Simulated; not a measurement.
Structures of equal composition on the (113) surface of silicon: 1 pair of surface atoms bonded, C on one of 4 surface atoms, no caps; 1 pair of surface atoms bonded, C on one of 4 atoms under the surface, no caps. The slabs share one bottom face, and each structure is named by its start. These are constructed structures in small cells; real faces may alloy, dewet or reconstruct in larger ones, and not all known structures of the face are among them. Slabs of about 17 Å, Fermi-Dirac smearing of 0.025 eV. Bottom of the slabs: built like the top, H on every dangling bond, free. Relaxed from the named starts with such symmetry as they have, on meshes of like density; energies extrapolated to zero smearing; spin only where a row says so; no spin-orbit coupling, no U. Brackets mark spin-polarised runs, whose order is one that fits the cell. Where a second, spin-polarised start was run, the lower counts.

Level of theory: PBE (plane waves to 420 eV, PAW).

Task: Rank these by energy per 1x1 cell (lowest first), as PBE gives it.

Result: 1 pair of surface atoms bonded, C on one of 4 surface atoms, no caps (0.000 eV (3 C–Si bonds formed), gap 0.56 eV on the mesh), 1 pair of surface atoms bonded, C on one of 4 atoms under the surface, no caps (0.460 eV (1 Si–Si bonds formed), gap 0.29 eV on the mesh)
